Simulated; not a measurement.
# What P → In does to P

The reference is P in the black-P type structure (space group Cmce, No. 64; a = 3.302 Å, b = 10.691 Å, c = 4.467 Å; layered, stacked along the Cartesian y axis).

The change: full substitution P → In; the structure is relaxed again.

Level of theory: r2SCAN+rVV10 (PAW; 500 eV plane waves; scalar-relativistic without spin-orbit coupling). k-mesh 17×17×17 (Γ-centred); smearing 0.05 eV (Fermi–Dirac), for the changed cell.

```json
{
 "volume_per_atom": "26.11 Å³ (base 19.71 Å³)",
 "shortest_interatomic_distance": "3.020 Å (base 2.213 Å)",
 "band_gap": "zero (base zero)"
}
```

Final structure:

```yaml
crystal:
  lattice:
    - [0.00000, 2.80102, 5.81993]
    - [1.60145, 0.00000, 5.81993]
    - [1.60145, 2.80102, 0.00000]
  atoms:
    - { symbol: In, position: [0.12973, 0.12973, 0.87027] }
    - { symbol: In, position: [0.87027, 0.87027, 0.12973] }
```

Stability against distortions was not tested. As relaxed here, In is a hypothetical phase, not in the database extracts checked. In (to Fmmm) changed shape or symmetry markedly on relaxing and may have left the parent's structure type. Gaps under 0.05 eV, about the width of the smearing, are given as zero. A zero or small gap of P can be the functional's error rather than a property of the material.
